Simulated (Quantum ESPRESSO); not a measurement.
## Several settings converged on a (110) slab of AlN (cut from a parent of space group no. 216; 8 atoms in the cell)

```yaml
crystal:
  lattice:
    - [4.40190, 0.00000, 0.00000]
    - [0.00000, 3.11261, 0.00000]
    - [0.00000, 0.00000, 18.66889]
  atoms:
    - { symbol: Al, position: [0.00000, 0.75000, 0.45832] }
    - { symbol: Al, position: [0.50000, 0.25000, 0.37495] }
    - { symbol: Al, position: [0.00000, 0.75000, 0.62504] }
    - { symbol: Al, position: [0.50000, 0.25000, 0.54168] }
    - { symbol: N, position: [0.25000, 0.75000, 0.37495] }
    - { symbol: N, position: [0.75000, 0.25000, 0.45832] }
    - { symbol: N, position: [0.25000, 0.75000, 0.54168] }
    - { symbol: N, position: [0.75000, 0.25000, 0.62504] }
```

Base method: PBEsol, GBRV 1.5 ultrasoft (PBESOL) pseudopotentials (plane waves; Quantum ESPRESSO 7.5).

Base settings: ecutwfc = 40 Ry; ecutrho = 200 Ry; occupations = smearing; smearing = fermi-dirac; degauss = 0.0036749 Ry; mixing_mode = local-TF; potentials = {Al: al_pbesol_v1.uspp.F.UPF, N: n_pbesol_v1.2.uspp.F.UPF}; K_POINTS = automatic 3 4 1 0 0 0; conv_thr = 1e-09 Ry; mixing_beta = 0.2.

The count of work is k-points × plane waves × bands × iterations; it is no time. Core times come from one kind of shared machine, to one figure; runs under 30 s give none.

**The vacuum**

The mesh stays at the base's, so the ladder's end is converged at best in this setting alone.

Only quantities that move along the ladder and can be compared are tabulated; the gap is left out on so coarse a mesh.

```tsv
vacuum between outermost atoms (Å)	free energy less the last step's (meV/atom)	largest difference of a force vector from the last step's (eV/Å)	count of work / last
3.0	-100.09	1.399	0.11
4.0	-16.55	0.297	0.13
5.0	-2.53	0.047	0.14
7.0	-0.17	0.002	0.22
10.0	-0.02	0.001	0.25
14.0	-0.01	0.001	0.36
30.0	0.00	0.000	1.0
```

Smallest vacuum between outermost atoms (Å) that holds the free energy within 5 meV/atom of the last step, with all finer ones: 5.0, at 0.14 of the last step's count of work; the step before is off by 17 meV/atom.

Smallest vacuum between outermost atoms (Å) that holds the forces within 0.005 eV/Å of the last step, with all finer ones: 7.0, at 0.22 of the last step's count of work; the step before is off by 0.047 eV/Å.

**The k-point mesh**

Only quantities that move along the ladder and can be compared are tabulated.

```csv
K_POINTS,free energy less the last step's (meV/atom),largest difference of a force vector from the last step's (eV/Å),gap on the mesh (eV),count of work / last,core time / last (rough)
automatic 2 2 1 0 0 0,141.57,0.306,1.103,0.051,0.1
automatic 3 4 1 0 0 0,5.34,0.034,1.202,0.068,0.1
automatic 4 5 1 0 0 0,1.35,0.015,1.243,0.11,0.1
automatic 5 7 1 0 0 0,0.20,0.004,1.224,0.13,0.2
automatic 7 9 1 0 0 0,0.03,0.001,1.216,0.24,0.3
automatic 9 12 1 0 0 0,0.00,0.000,1.209,0.40,0.4
automatic 14 20 1 0 0 0,0.00,0.000,1.208,1.0,1
```

Coarsest K_POINTS that holds the forces within 0.01 eV/Å of the last step, with all finer ones: automatic 5 7 1 0 0 0, at 0.13 of the last step's count of work and about 0.2 of the last step's time; the step before is off by 0.015 eV/Å.

Coarsest K_POINTS that holds the free energy within 2 meV/atom of the last step, with all finer ones: automatic 4 5 1 0 0 0, at 0.11 of the last step's count of work and about 0.1 of the last step's time; the step before is off by 5.3 meV/atom.

The gap on the mesh rises to 1.243 eV at automatic 4 5 1 0 0 0, then falls steadily to 1.208 eV.

**The plane-wave cutoff**

Moved along: ecutrho.

The mesh stays at the base's, so the ladder's end is converged at best in this setting alone.

Only quantities that move along the ladder and can be compared are tabulated; the gap is left out on so coarse a mesh.

| ecutwfc | free energy less the last step's (meV/atom) | largest difference of a force vector from the last step's (eV/Å) | count of work / last | core time / last (rough) |
|---|---|---|---|---|
| 20 Ry | 917.15 | 0.299 | 0.13 | – |
| 24 Ry | 306.11 | 0.033 | 0.16 | – |
| 28 Ry | 93.71 | 0.010 | 0.23 | – |
| 40 Ry | 3.78 | 0.001 | 0.36 | 0.4 |
| 48 Ry | 3.08 | 0.001 | 0.51 | 0.4 |
| 80 Ry | 0.00 | 0.000 | 1.0 | 1 |

Coarsest ecutwfc that holds the free energy within 5 meV/atom: not settled: the last two steps still differ by 3.1 meV/atom, over half the tolerance, so the ladder does not show it.

Coarsest ecutwfc that holds the forces within 0.02 eV/Å of the last step, with all finer ones: 28 Ry, at 0.23 of the last step's count of work; the step before is off by 0.033 eV/Å.

On the base run: the starting cell has typed, rounded lattice constants, without a prior relaxation at this level. The slab is cut from that crystal, and its faces are unrelaxed. Its lattice was rescaled by up to half a per cent. Spin polarisation is off, though cut faces can carry moments; a gap of a slab can lie between surface states. In the base run, forces exceed 1 eV/Å.
